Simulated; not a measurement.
**PBE against PBEsol: ST12-type Si (P4_32_12)**

Take Si (space group P4_32_12, No. 96; a = 5.6803 Å, c = 6.8268 Å; the ST12 structure, known from the metastable Ge-III, with 12 atoms per cell) as the base.

(Cell as relaxed with PBE.)

Levels (PAW): PBE (420 eV, scalar-relativistic without spin-orbit coupling); PBEsol (420 eV, no spin-orbit coupling).

Each level relaxes its own structure.

```tsv
quantity	PBE	PBEsol
volume per atom	18.36 Å³	17.79 Å³
lattice parameter a	5.680 Å	5.636 Å
lattice parameter c	6.827 Å	6.720 Å
```

PBE's volume per atom lies 0.57 Å³ above PBEsol's (3.2 %); PBE's lattice parameter a lies 0.044 Å above PBEsol's (0.8 %); PBE's lattice parameter c lies 0.1064 Å above PBEsol's (1.6 %). Neither level is exact; PBEsol is the comparison here, not a measurement.

Whether these cells are dynamically stable was not tested.
